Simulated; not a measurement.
**Unnamed-code run on VBiO₄ (I4_1/a, 12 atoms in the cell): self-consistent single point**

Method of the run: PBEsol+U, default PAW files made with PBE (plane waves; the unnamed code).

Input:

Unnamed-code input:
```yaml
# VBiO4
crystal:
  lattice:
    - [-2.57350000, 2.57350000, 5.86080000]
    - [2.57350000, -2.57350000, 5.86080000]
    - [2.57350000, 2.57350000, -5.86080000]
  atoms:
    - { symbol: Bi, position: [0.75000000, 0.25000000, 0.50000000] }
    - { symbol: Bi, position: [0.00000000, 0.00000000, 0.00000000] }
    - { symbol: V, position: [0.25000000, 0.75000000, 0.50000000], spin: 2.0 }
    - { symbol: V, position: [0.50000000, 0.50000000, 0.00000000], spin: 2.0 }
    - { symbol: O, position: [0.57690000, 0.96590000, 0.88600000] }
    - { symbol: O, position: [0.71590000, 0.32990000, 0.88900000] }
    - { symbol: O, position: [0.07990000, 0.69090000, 0.11400000] }
    - { symbol: O, position: [0.44090000, 0.82690000, 0.11100000] }
    - { symbol: O, position: [0.17310000, 0.28410000, 0.61400000] }
    - { symbol: O, position: [0.03410000, 0.92010000, 0.61100000] }
    - { symbol: O, position: [0.67010000, 0.55910000, 0.38600000] }
    - { symbol: O, position: [0.30910000, 0.42310000, 0.38900000] }
basis:
  ecutwfc: 30.9 Ry
kpoints:
  mp_grid: { grid: [4, 4, 4] }
hamiltonian:
  xc: pbesol
  pseudopotentials: { kind: paw }
  hubbard: { sites: [{ species: V, l: d, u_eff: 3.25 }] }
magnetization:
  spin_polarized: true
scf:
  occupations: { method: cold, width: 0.01 Ry }
output:
  forces: true
  eigenvalues: true
  stress: true
```

Log, with long lists cut:

```
WARN dft: RAYON_NUM_THREADS=1 ignored (pool sized by the plan → 1); use --threads N
Bi: projections on atomic orbitals take those of the free atom [Xe 4f14] 5d10 6s2 6p3, of charge +0.00 (hamiltonian.pseudopotentials.projection_atoms) …
V: projections on atomic orbitals take those of the free atom [Ne] 3s2 3p6 3d3 4s2, of charge +0.00 (hamiltonian.pseudopotentials.projection_atoms) …
O: projections on atomic orbitals take those of the free atom [He] 2s2 2p4, of charge +0.00 (hamiltonian.pseudopotentials.projection_atoms) …
Pseudopotentials: kind: paw
Pseudopotential: Bi, paw, valence charge 15
Pseudopotential: V, paw, valence charge 13
Pseudopotential: O, paw, valence charge 6
Crystal: 12 atoms, lattice volume = 155.262 Å³
Basis set: ecut = 420.4159175005146 eV, 3043 PW (Γ), exchange–correlation on 96×96×96 points (8 copies of the dense FFT grid, shifted against one another)
Bands: 66, of which v1, the nominal top of the filled ones, is band 52 counted from 1 (51 counted from 0)
Symmetry: 8 space group operations
Space group: I41/a (ITA 88), of the structure as read, at distance tolerance 5.4e-5 Å
Magnetic group: BNS 88.81 (UNI 741), of the structure as read, at distance tolerance 5.4e-5 Å
k-points: 14 of 64
PAW frozen core: Bi, regenerated for the run's functional, and the local potential with it
PAW frozen core: V, regenerated for the run's functional, and the local potential with it
PAW frozen core: O, regenerated for the run's functional, and the local potential with it
Initial density: superposition of atomic densities (chi_scale 0.1, normalization cell, long waves kept (reshape's long-wave potential 0.02 eV rms))
Starting moments: Σ|m| = 4 μB on 2 of 12 sites
Initial wavefunctions: pseudopotential atomic-orbital guess
Eigensolver: davidson
Functional: x = pbesol(κ = 0.804, μ = 0.12345679012345678), c = pbesol(β = 0.046)
SCF iter   1: F=—  HF=-34738.439329 eV  |F-HF|=—  |Δ(HF+E_count)|=         —  Δρ=6.21e-2 (↑3.04e-2 ↓6.21e-2)  dr2=1.16e1  dr2_m=1.80e0  M=0.000 μB ∫|m|=3.533 μB  β_m=0.30  ethr=3.10e-3  ⟨swp⟩=6.0  Hψ=6401  notcnv=0
all-band conjugate gradients solve this SCF's bands
preconditioner: auto → Resta (q_TF=auto, 2.552 Å⁻¹)
spin=Collinear: Resta preconditioning applied to the charge; magnetization (m = ρ↑ − ρ↓) channel mixes plain (no charge-response kernel on spin).
SCF iter   2: F=—  HF=-34737.479061 eV  |F-HF|=—  |Δ(HF+E_count)|=   9.60e-1  Δρ=4.02e-2 (↑4.02e-2 ↓3.80e-2)  dr2=3.35e0  dr2_m=1.43e0  M=0.000 μB ∫|m|=2.617 μB  β_m=0.30  ethr=3.10e-3  ⟨swp⟩=2.5  Hψ=2931  notcnv=0  defer=222
SCF iter   3: F=—  HF=-34737.301521 eV  |F-HF|=—  |Δ(HF+E_count)|=   1.78e-1  Δρ=2.95e-2 (↑2.55e-2 ↓2.95e-2)  dr2=1.34e0  dr2_m=7.93e-1  M=0.000 μB ∫|m|=2.390 μB  β_m=0.30  ethr=3.10e-3  ⟨swp⟩=2.0  Hψ=2462  notcnv=0  defer=222
   [... lines left out ...]
SCF iter  17: F=—  HF=-34737.836648 eV  |F-HF|=—  |Δ(HF+E_count)|=   1.63e-8  S|Δr|=    0.00e0  Δρ=8.46e-6 (↑8.46e-6 ↓6.35e-6)  dr2=3.61e-7  dr2_m=6.73e-9  M=0.000 μB ∫|m|=0.000 μB  β_m=0.71  ethr=9.22e-11  ⟨swp⟩=2.5  Hψ=3097  notcnv=0  defer=236
SCF iter  18: F=—  HF=-34737.836648 eV  |F-HF|=—  |Δ(HF+E_count)|=   2.60e-8  S|Δr|=    0.00e0  Δρ=3.54e-6 (↑3.54e-6 ↓2.45e-6)  dr2=6.19e-8  dr2_m=1.68e-9  M=0.000 μB ∫|m|=0.000 μB  β_m=0.77  ethr=9.22e-11  ⟨swp⟩=8.0  Hψ=7431  notcnv=0
SCF iter  19: F=—  HF=-34737.836648 eV  |F-HF|=—  |Δ(HF+E_count)|=   3.81e-9  S|Δr|=    0.00e0  Δρ=1.23e-6 (↑1.23e-6 ↓4.14e-7)  dr2=4.46e-9  dr2_m=2.86e-10  M=0.000 μB ∫|m|=0.000 μB  β_m=0.88  ethr=5.95e-11  ⟨swp⟩=3.0  Hψ=4403  notcnv=0
SCF iter  20: F=-34737.836648 eV  HF=-34737.836648 eV  |F-HF|=4.37e-11  |Δ(HF+E_count)|=  2.18e-11  S|Δr|=    0.00e0  Δρ=1.86e-7 (↑1.86e-7 ↓8.37e-8)  dr2=4.41e-11  dr2_m=1.97e-11  M=0.000 μB ∫|m|=0.000 μB  ethr=4.28e-12  ⟨swp⟩=2.5  Hψ=3459  notcnv=0
SCF 1 converged in 20 iterations: F = -34737.836648 eV  dr2 = 4.41e-11
WARN: the starting moments were not kept: the SCF closed with an absolute magnetisation of 1.5e-5 μB, where they sum to 4 μB in size (2 sites) …
Stability not checked (fill_not_monotonic)
SCF converged after 20 iterations
Magnetization: 0.0000 μB (52.0000 up, 52.0000 down)
Absolute magnetization: 0.0000 μB (∫|ρ↑−ρ↓|, with the PAW one-centre terms)
Spin contamination: 0.0000 ħ² per cell (⟨S²⟩ above its minimum at these occupations)
Per-site moments (μB) at R_I (Å): [(2.483793267027534e-8, 1.0105264206523787), (2.4837932698991363e-8, 1.0105264206523787), (2.150291022143941e-6, 0.7122389926360366), (2.15029102209044e-6, 0.7122389926360365), (-8.546104173389247e-7, [...]
Free energy (F): -34737.836648 eV
Harris-Foulkes:  -34737.836648 eV  (|F-HF|=4.37e-11)
Internal energy: -34737.836648 eV  (E = F + TS)
E sigma→0 (E₀):  -34737.836648 eV
Fermi energy:    9.616097 eV
Step filling:    the computed levels leave a gap of 2.4572 eV = 18.1 smearing widths
--- Per-component energies (eV) ---
  E_band       = -712.420907
  E_kinetic    = 2662.755791
  E_local      = -8041.410070  (includes V_loc(G=0)·N_el)
  E_nonlocal   = 1419.319018
  E_hartree    = 2924.547977
   [... lines left out ...]
       -2.586449      -0.000000       0.000000
        0.000000      -2.586449      -0.000000
        0.000000      -0.000000      -3.050115
  P = ⅓ Tr σ = -2.7410 GPa (-27.410 kbar)
  The stress holds the Pulay correction. Without it, at fixed plane waves, as pw.x and ABINIT print it: P = -3.3937 GPa
--- Band table (eV; the first three rows and the last of 28) ---
  k-point 0 ↑: bands = ["-56.0748", "-56.0741", "-30.1053", "-30.1053", "-30.1033", "-30.1033", "-30.0954", "-30.0852", "-13.5442", "-13.4997", "-13.4997", "-13.4931", "-13.4870", "-13.4782", "-13.4737", "-13.4737", "-13.4732", "-13.4474", [...]
  k-point 1 ↑: bands = ["-56.0747", "-56.0742", "-30.1055", "-30.1052", "-30.1043", "-30.1037", "-30.0933", "-30.0864", "-13.5476", "-13.5157", "-13.5010", "-13.4952", "-13.4851", "-13.4723", "-13.4723", "-13.4706", "-13.4674", "-13.4436", [...]
  k-point 2 ↑: bands = ["-56.0744", "-56.0744", "-30.1054", "-30.1054", "-30.1045", "-30.1045", "-30.0894", "-30.0894", "-13.5438", "-13.5438", "-13.4946", "-13.4946", "-13.4828", "-13.4828", "-13.4697", "-13.4697", "-13.4477", "-13.4477", [...]
  k-point 13 ↓: bands = ["-56.0745", "-56.0745", "-30.1070", "-30.1070", "-30.1016", "-30.1016", "-30.0903", "-30.0903", "-13.5337", "-13.5337", "-13.5309", "-13.5309", "-13.4815", "-13.4815", "-13.4482", "-13.4482", "-13.4377", "-13.4377", [...]
Occupation matrices written to occupation_matrices
```

The run converged in 20 iterations.

The starting cell comes from a database of published, mostly measured structures (it also holds non-ambient and calculated ones), without a prior relaxation at this level. It is the tetragonal scheelite phase of BiVO₄, measured at 566 K. Spin-orbit coupling is off. The starting moments vanished, as they should: vanadium is V⁵⁺ (d⁰) here, so the compound is a closed-shell, non-magnetic insulator. The program warned that a starting moment was not kept. The unnamed code's pressure includes its estimate of the finite-basis (Pulay) stress. Without the estimate this run gives -3.39 GPa.

These are the values that this program gave, and no reference.
